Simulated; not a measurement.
The parent structure is Mg2Sn (space group Fm-3m, No. 225; relaxed with 0.1 eV smearing).

```
CELL_PARAMETERS angstrom
      0.00000     3.40879     3.40879
      3.40879     0.00000     3.40879
      3.40879     3.40879     0.00000
ATOMIC_POSITIONS crystal
  Sn 0.00000 0.00000 0.00000
  Mg 0.25000 0.25000 0.25000
  Mg 0.75000 0.75000 0.75000
```

Cartesian axes are those of the cell as printed.

Level of theory: PBE (PAW; 420 eV plane waves; without spin-orbit coupling).

Now apply this change: uniaxial stress, 0.5 GPa compression along z, with the cell and atoms free to relax against it.

Question: Estimate the effect on the energy relative to the base and strain response.

Answer: The energy increases by 0.4 meV/atom; the strain response (xx, yy, zz) comes out as (+0.24, +0.24, −0.89) %.

Stability under load was not tested beyond the relaxation.
